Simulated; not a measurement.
Starting structure for Co on the 1x1 (0001) surface of hcp Co, ferromagnetic, one in a 2x2 cell, started at the site 'hollow Co-Co-Co over Co at depth 2.0 Å'.

```xyz
17
Lattice="4.9858 0.0000 0.0000 -2.4929 4.3179 0.0000 0.0000 0.0000 25.5000" Properties=species:S:1:pos:R:3 pbc="T T T"
Co     1.2465     0.7196     9.7630
Co     0.0000     2.8786     9.7630
Co     3.7394     0.7196     9.7630
Co     2.4929     2.8786     9.7630
Co     0.0000     1.4393    11.7164
Co    -1.2465     3.5982    11.7164
Co     2.4929     1.4393    11.7164
Co     1.2465     3.5982    11.7164
Co     1.2465     0.7196    13.7836
Co     0.0000     2.8786    13.7836
Co     3.7394     0.7196    13.7836
Co     2.4929     2.8786    13.7836
Co     0.0000     1.4393    15.7370
Co    -1.2465     3.5982    15.7370
Co     2.4929     1.4393    15.7370
Co     1.2465     3.5982    15.7370
Co     1.2465     0.7196    17.8771
```

These are PBE (plane waves to 420 eV, PAW) values and carry that method's errors.

Set-up: 17 atoms, 6.0 Å thick at the start under the adsorbate (thin: gaps and levels are the slab's own); mesh 7x7x1; 0.1 eV smearing; dipole correction on; 8 atoms held, the rest relaxed; held to the start's symmetry, so lower structures may exist; spin-polarised, no spin-orbit, no U, no dispersion correction. Held atoms (counted from 1): 1, 2, 3, 4, 5, 6, 7, 8.

Problem. Which atoms move most when this structure relaxes, how far, and what energy is gained?

Solution. the energy falls by 0.70 eV. The run ends with a moment of 28.8 μB a cell. At the end it is bonded to 3 Co. In PBE it is, or lies within 0.03 eV of, the lowest of the starts that converged. Moves over a fifth of the largest (Å, atoms counted from 1):…

| atom | Δx | Δy | Δz |
|---|---|---|---|
| Co17 | 0.00 | 0.00 | -0.44 |

Path of the relaxation:

```json
[
 {"step": "1", "E − E_final (eV)": "0.699", "largest force component (eV/Å)": "2.407"},
 {"step": "2", "E − E_final (eV)": "0.240", "largest force component (eV/Å)": "1.714"},
 {"step": "3", "E − E_final (eV)": "0.079", "largest force component (eV/Å)": "0.821"},
 {"step": "4", "E − E_final (eV)": "0.013", "largest force component (eV/Å)": "0.525"},
 {"step": "5", "E − E_final (eV)": "0.001", "largest force component (eV/Å)": "0.094"},
 {"step": "6", "E − E_final (eV)": "0.000", "largest force component (eV/Å)": "0.007"}
]
```
